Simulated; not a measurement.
Consider a (001) superlattice of 6 layers of MgO and 6 of Mg0.75Cd0.25O (both in the rock salt type), in-plane lattice that of MgO; the cell holds Mg42O48Cd6 (the alloy is one fixed pattern in a 16-atom cell, repeated, and so ordered). Offsets are the edge of Mg0.75Cd0.25O less that of MgO.

Methods: PBE (plane waves to 420 eV, PAW); HSE06 (plane waves to 420 eV, PAW). Geometries and values that name no level are of the first. Spin–orbit coupling is left out; PBE gaps are too small against experiment. Its k-point mesh 5×5×1, Fermi–Dirac width 0.01 eV. HSE06 ran on meshes of its own (7×7×5, 3×3×4); its edges and gaps are taken over the mesh and over extra points off it, mostly where PBE has its edges.

Problem. Predict its period, gap and band alignment.

Solution. The period is 26.58 Å. The in-plane lattice vector comes out as 6.016 Å and the PBE gap of the superlattice over the mesh and listed points off it comes out as 1.11 eV. The valence offset, Mg0.75Cd0.25O less MgO (PBE) is +2.24 eV, the conduction offset, Mg0.75Cd0.25O less MgO (PBE) comes out as -1.41 eV and the alignment (PBE) is type I (straddling). The valence offset, Mg0.75Cd0.25O less MgO (HSE06 edges on the PBE line-up) is +2.39 eV and the conduction offset, Mg0.75Cd0.25O less MgO (HSE06 edges on the PBE line-up) is -1.46 eV. The alignment (HSE06 edges on the PBE line-up) is type I (straddling).
